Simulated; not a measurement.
**The (111) surface of rutile-type MgF2 in its 1x1 cell (cut with top plane Mg, bottom plane 3 F + Mg), relaxed from an ideal cut (the real face may reconstruct), with unlike faces, outermost plane spacing 0.47 Å in the ideal cut**

The numbers are results of HSE06, at the PBE geometry (plane waves to 420 eV, PAW), not measurements.

Set-up: 36 atoms, F24Mg12, 13.1 Å thick at the start; mesh 3x3x1; 0.025 eV smearing; dipole correction on; single point; on the structure that PBE left under its start's symmetry; no spin, no spin-orbit, no U.

| Item | Value |
|---|---|
| surface energy (mean of two unlike faces) | 1.79 J/m² |
| gap of the slab on its k-mesh | 4.66 eV |
| highest filled level below the top vacuum level | 6.36 eV |
| cost | around 30 core-minutes (rough) |
